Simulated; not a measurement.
Starting structure for Ti on the 1x1 (100) surface of monoclinic ZrO2 (cut with top plane 2 O), one in a 1x1 cell, started at the site 'bridge O-O (span 5.4 Å)'.

Host crystal: monoclinic ZrO2, with a band gap (PBE, scalar-relativistic without spin-orbit coupling).

```
CELL_PARAMETERS angstrom
      5.24177     0.00000     0.00000
      0.00000     5.37884     0.00000
      0.00000     0.00000    29.00000
ATOMIC_POSITIONS crystal
  O  0.19624 0.87249 0.33776
  O  0.30376 0.37249 0.33776
  Zr 0.07348 0.16444 0.37438
  Zr 0.42652 0.66444 0.37438
  O  0.74107 0.90195 0.40069
  O  0.75893 0.40195 0.40069
  O  0.24260 0.43749 0.42438
  O  0.25740 0.93749 0.42438
  Zr 0.55443 0.17422 0.45111
  Zr 0.94557 0.67422 0.45111
  O  0.66766 0.50149 0.48762
  O  0.83234 0.00149 0.48762
  O  0.16766 0.67438 0.51238
  O  0.33234 0.17438 0.51238
  Zr 0.05443 0.00165 0.54889
  Zr 0.44557 0.50165 0.54889
  O  0.74260 0.73839 0.57562
  O  0.75740 0.23839 0.57562
  O  0.24107 0.27393 0.59931
  O  0.25893 0.77393 0.59931
  Zr 0.57348 0.01144 0.62562
  Zr 0.92652 0.51144 0.62562
  O  0.69624 0.30339 0.66224
  O  0.80376 0.80339 0.66224
  Ti 0.25000 0.05339 0.72844
```

Method: PBE (plane waves to 420 eV, PAW).

Model: 25-atom slab, 9.4 Å thick at the start under the adsorbate (thin: gaps and levels are the slab's own), 4x4x1 mesh, Fermi-Dirac 0.01 eV, dipole correction, 12 atoms held, the rest relaxed; no symmetry held; spin-polarised, no spin-orbit, no U, no dispersion correction. Held atoms (counted from 1): 1, 2, 3, 4, 5, 6, 7, 8, 9, 10, 11, 12.

Which atoms move most when this structure relaxes, how far, and what energy is gained?

the energy falls by 2.62 eV. The run ends with a moment of 2.0 μB a cell. At the end Ti is bonded to 2 O, both at 1.89 Å; the nearest Zr is 3.11 Å away. In PBE it is, or lies within 0.03 eV of, the lowest of the starts that converged. Moves over a fifth of the largest (Å, atoms counted from 1):

```json
[
 {"atom": "Ti25", "Δx": "-1.23", "Δy": "-0.21", "Δz": "-0.95"},
 {"atom": "O23", "Δx": "0.50", "Δy": "-0.26", "Δz": "0.24"}
]
```

Path of the relaxation:

| step | E − E_final (eV) | largest force component (eV/Å) |
|---|---|---|
| 1 | 2.621 | 0.766 |
| 3 | 2.312 | 0.645 |
| 6 | 1.210 | 1.799 |
| 8 | 0.370 | 0.820 |
| 10 | 0.035 | 0.478 |
| 12 | 0.016 | 0.244 |
| 15 | 0.003 | 0.070 |
| 17 | 0.000 | 0.028 |
